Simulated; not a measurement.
Checking a run of the program on a (111) slab of CoSi (cut from a parent of space group no. 198; 16 atoms in the cell). The aim is a self-consistent single point with DFT, revPBE, plane waves, PAW files made with PBE.

Cell that was meant: a = 6.1987 Å, b = 6.1987 Å, c = 14.8266 Å, α = 90.00°, β = 90.00°, γ = 60.00°.

Part of the input:

Input:
```yaml
    - { symbol: Si, position_ang: [3.44092710, 3.33572144, 7.57763803] }
kpoints:
  mp_grid:
    grid: [1, 1, 1]
hamiltonian:
  xc: revpbe
  pseudopotentials:
```

The program printed (abridged):

```
WARN basis.ecutwfc = 420 eV, the default
WARN dft: RAYON_NUM_THREADS=1 ignored (pool sized by the plan → 1); use --threads N
   [... lines left out ...]
PAW frozen core: Si, regenerated for the run's functional, and the local potential with it
Initial density: superposition of atomic densities (neutral atoms: chi_scale 0, normalization atom)
Initial wavefunctions: pseudopotential atomic-orbital guess
Eigensolver: davidson
Functional: x = revpbe(κ = 1.245, μ = 0.2195149727645171), c = pbe(β = 0.06672455060314922)
SCF iter   1: F=—  HF=-46153.520273 eV  |F-HF|=—  |Δ(HF+E_count)|=         —  Δρ=1.23e-1  dr2=1.03e2  ethr=3.10e-3  p=-0.000 e·Å  D=-6.37e-5 V/Å  ΔV_dip=0.00 eV  dr2_dipole=6.67e-1  V_vac-E_F(+/−)=9.12/9.12 eV  ⟨swp⟩=8.0  Hψ=496  notcnv=0  defer=4
all-band conjugate gradients solve this SCF's bands
efield: sawtooth ramp at fractional position 0.9493 (placed from the atoms, in the widest stretch of the axis that holds none …
   [... lines left out ...]
WARN: efield: at this solve's end the planar-averaged density reaches 9.79e-5 e/Å³ inside the ramp window [0.8819, 0.1168] (bound 1e-5 e/Å³) …
SCF 1 converged in 27 iterations: F = -46141.507856 eV  dr2 = 3.82e-8
Stability not checked (fill_not_monotonic)
Free energy (F): -46141.507856 eV
Internal energy: -46141.517613 eV  (E = F + TS)
E sigma→0 (E₀):  -46141.511108 eV
Entropy (-TS):   0.009758 eV (0.610 meV/atom)
Fermi energy:    2.928941 eV
Dipole field:    D = 0.006691 V/Å  (p = 0.018243 e·Å, saw-weighted, corrected)
Work function:   Φ+ = 4.5320 eV   Φ− = 4.6315 eV
Levels:          The Fermi level and band energies are counted from a zero that moves with the ramp; work functions are not
   [... lines left out ...]
  atom  11  Si     0.11362936    -0.18343740    -1.66495176
  atom  12  Si     0.14960003     0.28404930     0.95764551
  atom  13  Si     0.59990069     1.77257734     1.69558372
  atom  14  Si     1.13933091    -0.33592401     2.13478192
  atom  15  Si    -1.75740617    -0.85800427     1.50507068
  atom  16  Si     0.32260857    -0.22590978     0.24843960
```

Question: Can these results be used? Check the input.

Answer: The run is not sound. The fault is a single k-point for a small metallic cell. One k-point cannot sample the Fermi surface of a small cell. To fix it, use a converged k-point mesh. The run converged in 27 iterations without an error; against the sound input the free energy drops by 42.9 meV/atom and the largest force goes from 1.900 to 2.742 eV/Å.

An input that runs soundly differs in these lines (not the only fix; some lines may just follow from the change or write a value another way):
```diff
-    grid: [1, 1, 1]
+    grid: [3, 3, 1]
```

With that input, the run converged in 17 iterations: free energy E − TS (on the zero of these files) -46140.8215 eV; Fermi level (on the code's own zero) 2.85 eV; largest force (vector length) 1.900 eV/Å (DFT, revPBE, plane waves, PAW files made with PBE).

On the sound input: the starting cell comes from a database of computed structures (which also holds hypothetical and non-ambient phases and stackings), without a prior relaxation at this level. The slab is cut from that crystal, and its faces are unrelaxed. Its atoms were displaced at random. Spin polarisation is off. Forces in this geometry exceed 1 eV/Å. Without a gap this mesh is coarse (it stands for a supercell whose shortest in-plane vector is 19 Å).
